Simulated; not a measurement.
A structure of (GaN)6/(InN)6 zinc blende (001) superlattice on InN +1.0% (GaN and InN held in this type, which need not be the stable form) off equilibrium:

```xyz
24
Lattice="3.6059 0.0000 0.0000 0.0000 3.6059 0.0000 0.0000 0.0000 27.5303" Properties=species:S:1:pos:R:3 pbc="T T T"
Ga     0.0000     0.0000     0.0000
N      1.8030     0.0000     1.0409
Ga     1.8030     1.8030     2.0817
N      0.0000     1.8030     3.1226
Ga     0.0000     0.0000     4.1635
N      1.8030     0.0000     5.2044
Ga     1.8030     1.8030     6.2453
N      0.0000     1.8030     7.2861
Ga     0.0000     0.0000     8.3270
N      1.8030     0.0000     9.3679
Ga     1.8030     1.8030    10.4087
N      0.0000     1.8030    11.4496
In     0.0000     0.0000    12.7029
N      1.8030     0.0000    13.9563
In     1.8030     1.8030    15.2096
N      0.0000     1.8030    16.4629
In     0.0000     0.0000    17.7162
N      1.8030     0.0000    18.9695
In     1.8030     1.8030    20.2228
N      0.0000     1.8030    21.4761
In     0.0000     0.0000    22.7295
N      1.8030     0.0000    23.9828
In     1.8030     1.8030    25.2361
N      0.0000     1.8030    26.4894
```

Calculation: PBE (plane waves to 420 eV, PAW). Scalar-relativistic, without spin–orbit coupling. Its k-point mesh 9×9×1, Fermi–Dirac width 0.01 eV.

Q: What forces act on the atoms (eV/Å, in the order given), and what is the pressure?

A: 
```csv
atom,Fx,Fy,Fz
Ga1,0.000,0.000,0.030
N2,0.000,0.000,0.021
Ga3,0.000,0.000,-0.026
N4,0.000,0.000,0.007
Ga5,0.000,0.000,-0.002
N6,0.000,0.000,0.000
Ga7,0.000,0.000,0.002
N8,0.000,0.000,-0.007
Ga9,0.000,0.000,0.026
N10,0.000,0.000,-0.021
Ga11,0.000,0.000,-0.030
N12,0.000,0.000,-0.420
In13,0.000,0.000,-0.029
N14,0.000,0.000,-0.009
In15,0.000,0.000,0.003
N16,0.000,0.000,-0.002
In17,0.000,0.000,0.000
N18,0.000,0.000,0.000
In19,0.000,0.000,0.000
N20,0.000,0.000,0.002
In21,0.000,0.000,-0.003
N22,0.000,0.000,0.009
In23,0.000,0.000,0.029
N24,0.000,0.000,0.420
```

Pressure: -9.39 GPa.
